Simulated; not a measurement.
Step 1 of the relaxation of Cu vacancy + Rh on the Cu site in fcc Cu, charge 0: positions (Å) and forces (eV/Å). Level of theory: PBE, PAW (plane waves to 420 eV). 6×6×6 shifted k-points, no spin polarisation. The relaxation began from host sites. No random moves were made, so the site's symmetry is held.

```
31
Lattice="7.2600 0.0000 0.0000 0.0000 7.2600 0.0000 0.0000 0.0000 7.2600" Properties=species:S:1:pos:R:3:forces:R:3 pbc="T T T"
Rh     0.0000     1.8150     1.8150    0.0000   -0.3141   -0.3141
Cu     1.8150     0.0000     1.8150    0.0001   -0.1436   -0.1490
Cu     1.8150     1.8150     0.0000    0.0001   -0.1490   -0.1436
Cu     0.0000     0.0000     3.6300    0.0000   -0.1784    0.1422
Cu     0.0000     1.8150     5.4450    0.0000   -0.1393    0.1441
Cu     1.8150     0.0000     5.4450   -0.1275    0.0143    0.1273
Cu     1.8150     1.8150     3.6300    0.1592   -0.0138    0.2035
Cu     0.0000     3.6300     0.0000    0.0000    0.1422   -0.1784
Cu     0.0000     5.4450     1.8150    0.0000    0.1441   -0.1393
Cu     1.8150     3.6300     1.8150    0.1592    0.2035   -0.0138
Cu     1.8150     5.4450     0.0000   -0.1275    0.1273    0.0143
Cu     0.0000     3.6300     3.6300    0.0000    0.0874    0.0874
Cu     0.0000     5.4450     5.4450    0.0000    0.0834    0.0834
Cu     1.8150     3.6300     5.4450   -0.0246    0.0068    0.0368
Cu     1.8150     5.4450     3.6300   -0.0246    0.0368    0.0068
Cu     3.6300     0.0000     0.0000    0.0000    0.0055    0.0055
Cu     3.6300     1.8150     1.8150    0.0000   -0.0172   -0.0172
Cu     5.4450     0.0000     1.8150   -0.0001   -0.1436   -0.1490
Cu     5.4450     1.8150     0.0000   -0.0001   -0.1490   -0.1436
Cu     3.6300     0.0000     3.6300    0.0000    0.0076   -0.0102
Cu     3.6300     1.8150     5.4450    0.0000   -0.0173    0.0255
Cu     5.4450     0.0000     5.4450    0.1275    0.0143    0.1273
Cu     5.4450     1.8150     3.6300   -0.1592   -0.0138    0.2035
Cu     3.6300     3.6300     0.0000    0.0000   -0.0102    0.0076
Cu     3.6300     5.4450     1.8150    0.0000    0.0255   -0.0173
Cu     5.4450     3.6300     1.8150   -0.1592    0.2035   -0.0138
Cu     5.4450     5.4450     0.0000    0.1275    0.1273    0.0143
Cu     3.6300     3.6300     3.6300    0.0000   -0.0088   -0.0088
Cu     3.6300     5.4450     5.4450    0.0000    0.0250    0.0250
Cu     5.4450     3.6300     5.4450    0.0246    0.0068    0.0368
Cu     5.4450     5.4450     3.6300    0.0246    0.0368    0.0068
```

The cell's energy here lies 0.057 eV above the relaxed end, reached after 4 steps.
